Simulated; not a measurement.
```yaml
crystal:
  lattice:
    - [3.39703, 0.00000, 0.00000]
    - [-1.69851, 2.94191, 0.00000]
    - [0.00000, 0.00000, 27.80869]
  atoms:
    - { symbol: B, position: [0.00000, 0.00000, 0.99988] }
    - { symbol: As, position: [0.00000, 0.00000, 0.07545] }
    - { symbol: B, position: [0.66667, 0.33333, 0.10060] }
    - { symbol: As, position: [0.66667, 0.33333, 0.17537] }
    - { symbol: B, position: [0.33333, 0.66667, 0.20033] }
    - { symbol: As, position: [0.33333, 0.66667, 0.27521] }
    - { symbol: B, position: [0.00000, 0.00000, 0.30019] }
    - { symbol: As, position: [0.00000, 0.00000, 0.37507] }
    - { symbol: B, position: [0.66667, 0.33333, 0.40005] }
    - { symbol: As, position: [0.66667, 0.33333, 0.47494] }
    - { symbol: B, position: [0.33333, 0.66667, 0.49992] }
    - { symbol: As, position: [0.33333, 0.66667, 0.57481] }
    - { symbol: B, position: [0.00000, 0.00000, 0.59978] }
    - { symbol: As, position: [0.00000, 0.00000, 0.67466] }
    - { symbol: B, position: [0.66667, 0.33333, 0.69964] }
    - { symbol: As, position: [0.66667, 0.33333, 0.77448] }
    - { symbol: B, position: [0.33333, 0.66667, 0.79947] }
    - { symbol: As, position: [0.33333, 0.66667, 0.87504] }
    - { symbol: B, position: [0.66667, 0.33333, 0.90018] }
    - { symbol: As, position: [0.66667, 0.33333, 0.97490] }
```

The numbers are results of PBE (plane waves to 420 eV, PAW), not measurements. No spin–orbit coupling; PBE gaps are too small against experiment. Its k-point mesh 9×9×2, Fermi–Dirac width 0.01 eV.

Problem. Which polytype is this, and how does it compare with the cubic form?

Solution. BAs 10H (hccccccchc), stacking ACBACBACBC, hexagonality 20 %, space group P3m1 (a stacking that need not occur in nature); +0.7 meV/atom against 3C, layer spacing over a = 0.8186 (ideal 0.8165).
